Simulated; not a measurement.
Output of an unnamed-code run (abridged):

```
WARN the atoms were moved onto the symmetric positions of the space group found under crystal.symmetry.tolerance 1.0e-5 (fractional …
WARN dft: RAYON_NUM_THREADS=1 ignored (pool sized by the plan → 1); use --threads N
Pseudopotentials: kind: paw
Pseudopotential: Te, paw, valence charge 16
Pseudopotential: Pd, paw, valence charge 18
Pseudopotential: Se, paw, valence charge 16
Crystal: 3 atoms, lattice volume = 67.177 Å³
Basis set: ecut = 420 eV, 1325 PW (Γ), exchange–correlation on 54×54×72 points (8 copies of the dense FFT grid, shifted against one another)
Bands: 30, of which v1, the nominal top of the filled ones, is band 25 counted from 1 (24 counted from 0)
Symmetry: 6 space group operations
Space group: P3m1 (ITA 156), of the structure as read, at distance tolerance 4.1e-5 Å
k-points: 80 of 700 (time reversal used)
PAW frozen core: Te, regenerated for the run's functional, and the local potential with it
PAW frozen core: Pd, regenerated for the run's functional, and the local potential with it
PAW frozen core: Se, regenerated for the run's functional, and the local potential with it
Initial density: superposition of atomic densities (chi_scale 0.1, normalization cell, long waves kept (reshape's long-wave potential 0.02 eV rms))
Initial wavefunctions: pseudopotential atomic-orbital guess
Eigensolver: davidson
Functional: x = pbesol(κ = 0.804, μ = 0.12345679012345678), c = pbesol(β = 0.046)
SCF iter   1: F=—  HF=-19236.539145 eV  |F-HF|=—  |Δ(HF+E_count)|=         —  Δρ=1.42e-1  dr2=2.03e1  ethr=3.10e-3  ⟨swp⟩=7.3  Hψ=11020  notcnv=0
all-band conjugate gradients solve this SCF's bands
preconditioner: auto → Kerker (q_TF=auto, 2.597 Å⁻¹)
SCF iter   2: F=—  HF=-19234.265476 eV  |F-HF|=—  |Δ(HF+E_count)|=    2.27e0  Δρ=6.02e-2  dr2=4.42e0  ethr=3.10e-3  ⟨swp⟩=3.0  Hψ=5550  notcnv=0  defer=55
SCF iter   3: F=—  HF=-19233.593357 eV  |F-HF|=—  |Δ(HF+E_count)|=   6.72e-1  Δρ=1.20e-2  dr2=1.89e-1  ethr=3.10e-3  ⟨swp⟩=2.6  Hψ=3569  notcnv=0  defer=53
SCF iter   4: F=—  HF=-19233.562163 eV  |F-HF|=—  |Δ(HF+E_count)|=   3.12e-2  Δρ=2.74e-3  dr2=8.40e-3  ethr=3.77e-4  ⟨swp⟩=2.3  Hψ=3613  notcnv=0  defer=54
SCF iter   5: F=—  HF=-19233.560591 eV  |F-HF|=—  |Δ(HF+E_count)|=   1.57e-3  Δρ=1.00e-3  dr2=1.14e-3  ethr=1.68e-5  ⟨swp⟩=2.0  Hψ=4025  notcnv=0  defer=54
SCF iter   6: F=—  HF=-19233.560086 eV  |F-HF|=—  |Δ(HF+E_count)|=   5.05e-4  Δρ=4.35e-4  dr2=3.02e-4  ethr=2.28e-6  ⟨swp⟩=2.0  Hψ=4009  notcnv=0  defer=54
SCF iter   7: F=—  HF=-19233.560069 eV  |F-HF|=—  |Δ(HF+E_count)|=   1.73e-5  Δρ=1.23e-4  dr2=1.64e-5  ethr=6.05e-7  ⟨swp⟩=2.0  Hψ=3054  notcnv=0  defer=54
SCF iter   8: F=—  HF=-19233.560060 eV  |F-HF|=—  |Δ(HF+E_count)|=   8.80e-6  Δρ=5.44e-5  dr2=3.36e-6  ethr=3.28e-8  ⟨swp⟩=2.9  Hψ=4292  notcnv=0  defer=54
SCF iter   9: F=—  HF=-19233.560059 eV  |F-HF|=—  |Δ(HF+E_count)|=   3.05e-7  Δρ=1.35e-5  dr2=2.32e-7  ethr=6.71e-9  ⟨swp⟩=2.2  Hψ=3183  notcnv=0  defer=54
SCF iter  10: F=-19233.560059 eV  HF=-19233.560059 eV  |F-HF|=1.63e-8  |Δ(HF+E_count)|=   3.39e-8  Δρ=6.43e-6  dr2=4.70e-8  ethr=2.00e-10  ⟨swp⟩=11.0  Hψ=11944  notcnv=0
SCF 1 converged in 10 iterations: F = -19233.560059 eV  dr2 = 4.70e-8
SCF converged after 10 iterations
Free energy (F): -19233.560059 eV
Harris-Foulkes:  -19233.560059 eV  (|F-HF|=1.63e-8)
Internal energy: -19233.551598 eV  (E = F + TS)
E sigma→0 (E₀):  -19233.555829 eV
Entropy (-TS):   -0.008461 eV (-2.820 meV/atom)
Fermi energy:    12.019703 eV
--- Per-component energies (eV) ---
  E_band       = -837.090569
  E_kinetic    = 729.798891
  E_local      = -6536.003023  (includes V_loc(G=0)·N_el)
  E_nonlocal   = 87.186231
  E_hartree    = 3129.349727
  E_xc         = -344.007553
  E_vxc        = -367.289613  (∫ρ·V_xc dr)
  E_paw        = -10423.512889  (= ΣΔE_a)
  E_vpaw       = -1009.479470  (= ΣTr[D̂ρ^β])
  E_aug_tail   = -0.000115  (compensation charges beyond the density's cutoff)
  E_ewald      = -5878.048655
  E_core_change = 1.685788  (= ΣΔE_core)
  E_smearing   = -0.008461  (= −TS)
  E_closure    = -0.000000  (closes the sum)
  Σ components = -19233.560059   (vs F -19233.560059, Δ=0.00e0)
--- Forces (eV/Å), atoms counted from 1 ---
  atom   1  Te     0.00000000     0.00000000     0.02591658
  atom   2  Pd     0.00000000     0.00000000     0.09306530
  atom   3  Se    -0.00000000     0.00000000    -0.11901656
  max |Σ_I F_I| component: 3.47e-5 eV/Å
--- Stress (GPa, compression-positive) ---
       -2.872796      -0.000000      -0.000000
       -0.000000      -2.872796       0.000000
       -0.000000       0.000000      -3.189266
  P = ⅓ Tr σ = -2.9783 GPa (-29.783 kbar)
  The stress holds the Pulay correction. Without it, at fixed plane waves, as pw.x and ABINIT print it: P = -3.0116 GPa
--- Band table (eV; the first three rows and the last of 80) ---
  k-point 0: bands = ["-73.0161", "-38.7847", "-38.7847", "-38.7116", "-36.0585", "-36.0493", "-36.0493", "-36.0193", "-36.0193", "-25.2556", "-25.2518", "-25.2518", "-25.2365", "-25.2365", "-2.2005", "0.9882", "5.9547", "6.9469", "6.9469", [...]
  k-point 1: bands = ["-73.0161", "-38.7847", "-38.7847", "-38.7117", "-36.0585", "-36.0493", "-36.0493", "-36.0193", "-36.0193", "-25.2556", "-25.2519", "-25.2519", "-25.2365", "-25.2365", "-2.1163", "0.7461", "6.2850", "6.9656", "6.9656", [...]
  k-point 2: bands = ["-73.0161", "-38.7847", "-38.7847", "-38.7117", "-36.0585", "-36.0493", "-36.0493", "-36.0193", "-36.0193", "-25.2555", "-25.2519", "-25.2519", "-25.2365", "-25.2365", "-1.8824", "0.2086", "7.0085", "7.0085", "7.0621", [...]
  k-point 79: bands = ["-73.0159", "-38.7878", "-38.7870", "-38.7115", "-36.0584", "-36.0495", "-36.0490", "-36.0194", "-36.0192", "-25.2528", "-25.2527", "-25.2523", "-25.2343", "-25.2331", "-0.8901", "0.7458", "6.3589", "6.5505", "7.5851", [...]
```

The structure:

```
CELL_PARAMETERS angstrom
      3.92744     0.00000     0.00000
     -1.96372     3.40126     0.00000
      0.00000     0.00000     5.02889
ATOMIC_POSITIONS crystal
  Te 0.00000 0.00000 0.73055
  Pd 0.33333 0.66667 0.00891
  Se 0.66667 0.33333 0.26054
```

Task: Reconstruct the input of this run.

Result: Other spellings and defaults could give the same log, and not every line can be read from it. The input that was run (DFT, PBEsol, plane waves, PAW files made with PBE):

Unnamed-code input:
```yaml
# TePdSe
crystal:
  lattice:
    - [3.92744000, 0.00000000, 0.00000000]
    - [-1.96372000, 3.40126300, 0.00000000]
    - [0.00000000, 0.00000000, 5.02889000]
  atoms:
    - { symbol: Te, position_ang: [0.00000000, 0.00000000, 3.67385559] }
    - { symbol: Pd, position_ang: [-0.00000196, 2.26750980, 0.04480741] }
    - { symbol: Se, position_ang: [1.96372196, 1.13375320, 1.31022700] }
basis:
  ecutwfc: 420.0
kpoints:
  mp_grid:
    grid: [10, 10, 7]
hamiltonian:
  xc: pbesol
  pseudopotentials:
    paw: { folder: ./paw }
    kind: paw
scf:
  occupations:
    method: gaussian
    width: 0.1
output:
  forces: true
  eigenvalues: true
  stress: true
```

The starting cell comes from a database of computed structures (which also holds hypothetical and non-ambient phases and stackings), without a prior relaxation at this level. Spin-orbit coupling is off. Spin polarisation is off. The unnamed code's pressure includes its estimate of the finite-basis (Pulay) stress.

The unnamed code is a first-principles code.
